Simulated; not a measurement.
```
CELL_PARAMETERS angstrom
      3.86904     0.00000     0.00000
      0.00000     5.46735     0.00000
      0.00000     0.00000    27.37710
ATOMIC_POSITIONS crystal
  Al 0.00000 0.99957 0.99998
  P  0.50000 0.25044 0.00000
  Al 0.50000 0.49911 0.07135
  P  0.00000 0.75070 0.07137
  Al 0.00000 0.99899 0.14283
  P  0.50000 0.25061 0.14280
  Al 0.50000 0.49896 0.21425
  P  0.00000 0.75062 0.21426
  Al 0.00000 0.99896 0.28570
  P  0.50000 0.25062 0.28570
  Al 0.50000 0.49897 0.35714
  P  0.00000 0.75062 0.35714
  Al 0.00000 0.99896 0.42858
  P  0.50000 0.25062 0.42859
  Al 0.50000 0.49896 0.50003
  P  0.00000 0.75062 0.50002
  Al 0.00000 0.99899 0.57146
  P  0.50000 0.25061 0.57148
  Al 0.50000 0.49911 0.64293
  P  0.00000 0.75070 0.64292
  Al 0.00000 0.99957 0.71431
  P  0.50000 0.25044 0.71429
  Ga 0.50000 0.49972 0.78586
  P  0.00000 0.75160 0.78568
  Ga 0.00000 0.99956 0.85714
  P  0.50000 0.25105 0.85714
  Ga 0.50000 0.49972 0.92842
  P  0.00000 0.75160 0.92861
```

These are PBE (plane waves to 420 eV, PAW) values and carry that method's errors. Scalar-relativistic, without spin–orbit coupling; PBE gaps are too small against experiment. Its k-point mesh 6×5×1, Fermi–Dirac width 0.01 eV.

### Question
This cell holds two materials in layers. Name them, and give its gap.

### Answer
A (110) superlattice of 11 layers of AlP and 3 of GaP (both in the zinc blende type), in-plane lattice that of Si, though the computed axes are slightly off the cubic ratio (on an exactly cubic substrate the two in-plane strains of each material would be equal); the cell holds Al11P14Ga3.
- strain of bulk AlP held on this lattice, in plane and along the normal: -0.66 and -0.74 %, then +0.45 %
- strain of bulk GaP held on this lattice, in plane and along the normal: -0.63 and -0.70 %, then +0.36 %
- PBE gap of the superlattice over the mesh and listed points off it: 1.33 eV
